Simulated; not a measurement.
Start of a relaxation of (Cu,Zn) alloy cell CuZn7 (face-centred cubic start), prepared with a machine-learned potential:

```
CELL_PARAMETERS angstrom
     -0.00133     0.00000     7.73756
      7.73413     0.00000    -0.00133
      0.00000     7.73482     0.00000
ATOMIC_POSITIONS crystal
  Zn 0.99548 0.51500 0.00000
  Cu 0.00126 0.75133 0.25183
  Zn 0.24686 0.75321 0.00000
  Zn 0.99433 0.98236 0.00000
  Zn 0.99817 0.24808 0.24485
  Zn 0.99919 0.50562 0.50000
  Cu 0.00126 0.75133 0.74817
  Zn 0.24868 0.24689 0.00000
  Zn 0.24634 0.50586 0.24732
  Zn 0.24798 0.75093 0.50000
  Zn 0.50335 0.50304 0.00000
  Zn 0.50334 0.75571 0.23961
  Cu 0.74720 0.74784 0.00000
  Zn 0.99786 0.99477 0.50000
  Zn 0.99817 0.24808 0.75515
  Zn 0.24750 0.99480 0.24630
  Zn 0.24884 0.24876 0.50000
  Zn 0.24634 0.50586 0.75268
  Cu 0.49810 0.00237 0.00000
  Zn 0.50207 0.24648 0.24670
  Zn 0.50153 0.50599 0.50000
  Zn 0.50334 0.75571 0.76039
  Zn 0.74880 0.24547 0.00000
  Zn 0.75513 0.50929 0.24656
  Zn 0.75651 0.75209 0.50000
  Zn 0.24750 0.99480 0.75370
  Zn 0.50261 0.99509 0.50000
  Zn 0.50207 0.24648 0.75330
  Zn 0.75216 0.98951 0.24101
  Zn 0.75077 0.24844 0.50000
  Zn 0.75513 0.50929 0.75344
  Zn 0.75216 0.98951 0.75899
```

Calculation: PBE (plane waves to 420 eV, PAW). No spin–orbit coupling. Its k-point mesh 5×5×5, Fermi–Dirac width 0.05 eV.

Held fixed: nothing of the cell; free forces relaxed under 0.03 eV/Å.

**Question.** What does it relax into, and how much energy is released?

**Answer.** The energy falls by 0.042 eV, and the end has space group Pm, which the start had and the run cannot lower.

```
CELL_PARAMETERS angstrom
     -0.18634     0.00000     7.74296
      7.71602     0.00000    -0.18626
      0.00000     7.77630     0.00000
ATOMIC_POSITIONS crystal
  Zn 0.99118 0.51472 0.00000
  Cu 0.99976 0.75052 0.25116
  Zn 0.24660 0.75456 0.00000
  Zn 0.99967 0.98683 0.00000
  Zn 0.99958 0.25044 0.24856
  Zn 0.99678 0.50597 0.50000
  Cu 0.99976 0.75052 0.74884
  Zn 0.25164 0.24698 0.00000
  Zn 0.24504 0.50411 0.24938
  Zn 0.24646 0.75213 0.50000
  Zn 0.50012 0.50070 0.00000
  Zn 0.50119 0.75287 0.24156
  Cu 0.74782 0.74942 0.00000
  Zn 0.00290 0.99467 0.50000
  Zn 0.99958 0.25044 0.75144
  Zn 0.25094 0.99732 0.24748
  Zn 0.25063 0.25014 0.50000
  Zn 0.24504 0.50411 0.75062
  Cu 0.50133 0.00060 0.00000
  Zn 0.50286 0.24596 0.24724
  Zn 0.49913 0.50057 0.50000
  Zn 0.50119 0.75287 0.75844
  Zn 0.74990 0.24659 0.00000
  Zn 0.75015 0.50723 0.24711
  Zn 0.75428 0.74933 0.50000
  Zn 0.25094 0.99732 0.75252
  Zn 0.50338 0.99804 0.50000
  Zn 0.50286 0.24596 0.75276
  Zn 0.75384 0.99174 0.24203
  Zn 0.75151 0.24838 0.50000
  Zn 0.75015 0.50723 0.75289
  Zn 0.75384 0.99174 0.75797
```
